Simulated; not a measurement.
A computed series for Lu: element substitutions

Base system: Lu in the hcp (Mg type) structure (space group P6_3/mmc, No. 194; a = 3.445 Å, c = 5.349 Å).

Each row replaces one element on all its sites; cell and atoms are relaxed.

Calculations: unnamed code, PBEsol, PAW, cutoff 420 eV, without spin-orbit coupling, earlier PAW set.

| change | c/a ratio | volume per atom |
|---|---|---|
| base | 1.553 | 27.49 Å³ |
| Lu → Sr | 1.643 | 52.34 Å³ |
| Lu → Sc | 1.552 | 23.65 Å³ |
| Lu → Gd | … | … |

Q: What belongs in the blanks?

A: 
- Lu → Gd, c/a ratio: 1.597
- Lu → Gd, volume per atom: 31.34 Å³

The magnetic state is the one reached from the starting moments; the real material's order can differ, and small cells can't hold many antiferromagnetic ones. The state of the 4f shell was not checked for lower solutions. Whether these cells are dynamically stable was not tested. Spin-polarised in the final run: Gd; the other runs are not. This is not the structure that Sr has at room temperature and ambient pressure.
